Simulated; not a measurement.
**Hypothetical diamond V, magnetic orders**

The parent structure is V in the diamond structure (space group Fd-3m, No. 227; ferromagnetic; a hypothetical phase, not in the database extracts checked).

```xyz
2
Lattice="0.0000 2.6812 2.6812 2.6812 0.0000 2.6812 2.6812 2.6812 0.0000" Properties=species:S:1:pos:R:3 pbc="T T T"
V      4.0218     4.0218     4.0218
V      2.6812     2.6812     2.6812
```

Each order is relaxed in cell and atoms; arrows give the starting signs on the magnetic atoms.

Level of theory: Kohn–Sham DFT with the PBEsol functional, run with PAW and 420 eV plane waves, spin-orbit coupling left out.

Notes on the quantities. energy relative to the base: σ→0; to 0.01 eV only: unlike meshes or grids; space group: of the atoms, moments ignored.

```csv
change,energy relative to the base,space group,volume per atom
base,0.00 eV/atom,Fd-3m (No. 227),19.27 Å³
non-magnetic,+0.03 eV/atom,Fd-3m (No. 227),17.43 Å³
"↑↓ start, q = (0, 0, 0), 2 atoms",0.00 eV/atom,Fd-3m (No. 227),19.27 Å³
"↑↓↑↓ start, q = (0, 1/2, 1/2), 4 atoms",-1.95 eV/atom,P6/mmm (No. 191),13.61 Å³
```

Other magnetic orders, which the real material may have, were not ruled out. No phonon test of stability was made. The ↑↓ start, q = (0, 0, 0), 2 atoms, turned ferromagnetic and ended in the base's state, so its row is no energy of an antiferromagnetic order. The ↑↓↑↓ start, q = (0, 1/2, 1/2), 4 atoms, lost its moments and left the diamond structure for a denser simple hexagonal one; its much lower energy comes with this change of structure and isn't that of a magnetic order in diamond V. Another magnetic solution may exist. Spin-polarised in the final run: base and ↑↓ start, q = (0, 0, 0), 2 atoms; the other runs are not. At this level the diamond structure held ferromagnetic moments of about 1.4 μB on each V atom.
